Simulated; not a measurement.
The starting structures come from a database of crystals and need not be the phases stable at ambient conditions.

By PBEsol, the system below comes out a metal.

Crystal: VS2 (P-3m1, CdI2 type, not sure to be the ambient phase, 3 atoms a cell, 16.0 Å³ an atom); planes in its conventional cell. The runs started with a moment on V, which vanished, so the values are for a non-magnetic state.

All values below come from PBEsol (plane waves, PAW).

Ballistic conductance counts the channels of both spins, as a mean over 0.1 eV about the Fermi level; spin-orbit coupling is left out.

```tsv
plane	area (Å²)	G/A (10¹⁵ S/m²)
(001)	8.5	0.44
(100)	17.7	…
(110)	30.5	…
```

Complete the blanks.


- (100), G/A (10¹⁵ S/m²): 0.70
- (110), G/A (10¹⁵ S/m²): 0.70
